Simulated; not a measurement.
Consider Fe in the bcc (W type) structure (space group Im-3m, No. 229; ferromagnetic).

```
Fe
1.0
   -1.39350     1.39350     1.39350
    1.39350    -1.39350     1.39350
    1.39350     1.39350    -1.39350
Fe
1
Direct
  0.00000   0.00000   0.00000
```

The other end (x = 1) is Cr in the bcc (W type) structure (space group Im-3m, No. 229; non-magnetic): 11.14 Å³/atom, gap zero.

Method: DFT with PBEsol, PAW potentials and a 420 eV plane-wave cutoff, no spin-orbit coupling.

Before the change:

- Magnetic state: ferromagnetic
- Volume per atom: 10.82 Å³

Now apply this change: Cr replaces 25.0 % of the Fe, ordered in a cell of 4 atoms (starting symmetry P2/m) and fully relaxed.

Starting cell:

```yaml
crystal:
  lattice:
    - [-1.39692, 1.39692, 1.39692]
    - [2.79385, 2.79385, 0.00000]
    - [-1.39692, 1.39692, -4.19077]
  atoms:
    - { symbol: Fe, position: [0.00000, 0.00000, 0.00000] }
    - { symbol: Cr, position: [0.50000, 0.00000, 0.50000] }
    - { symbol: Fe, position: [0.25000, 0.50000, 0.75000] }
    - { symbol: Fe, position: [0.75000, 0.50000, 0.25000] }
```

Task: Predict the new magnetic state.

Result: The magnetic state becomes ferrimagnetic: the Fe moments (2.0 to 2.1 µB) stay parallel to each other, and a small Cr moment (0.3 µB) points against them.

Task: Estimate the effect on the volume per atom.

Result: The volume per atom increases by 0.07 Å³, from 10.82 Å³ to 10.89 Å³.

Task: Estimate the effect on the mixing energy.

Result: The mixing energy amounts to +0.04 eV/atom (to 0.01 eV only: unlike meshes or grids).

The magnetic state is the one reached from the starting moments; the real material's order can differ, and small cells can't hold many antiferromagnetic ones. These are small ordered cells, not random alloys; other orderings at the same x differ. Stability against distortions was not tested. At x(Cr) = 0.25, the Cr moment started parallel to the Fe moments and ended small and reversed; in pure Cr, the starting moment died away. Other magnetic solutions may exist. Spin-polarised in the final run: CrFe3 and base; the other runs are not. Real Cr is antiferromagnetic at low temperature and ambient pressure, an order that this cell doesn't hold.
